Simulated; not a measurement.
**BeTe: response to strain**

Consider BeTe in the zinc blende structure (space group F-43m, No. 216; a = 5.664 Å). Axes: x, y, z lie along the cube axes.

Strains are applied to the cell and any free atomic positions relax; under biaxial strain the out-of-plane vector relaxes too.

All numbers come from PBE (PAW; 420 eV plane waves; spin-orbit coupling left out).

```csv
"biaxial strain, plane normal [111], relaxed out of plane (%)",band gap (eV)
-2.5,1.79
-2.08,1.84
-1.67,1.88
-1.25,1.92
-0.83,1.96
-0.42,?
0,2.03
```

Problem. Fit E_g = E₀ + Dε (ε in %) to the rows shown and predict the withheld row.

Solution. Least squares on the printed values gives E₀ = 2.04 eV, D = 95.3 meV per % of strain (largest residual 0.01 eV); this predicts 2.00 eV, and the run gives 2.00 eV, in agreement.

With Te present, leaving out spin-orbit coupling can change the band edges. Gaps are read on the SCF mesh and a high-symmetry path. Whether these cells are dynamically stable was not tested.
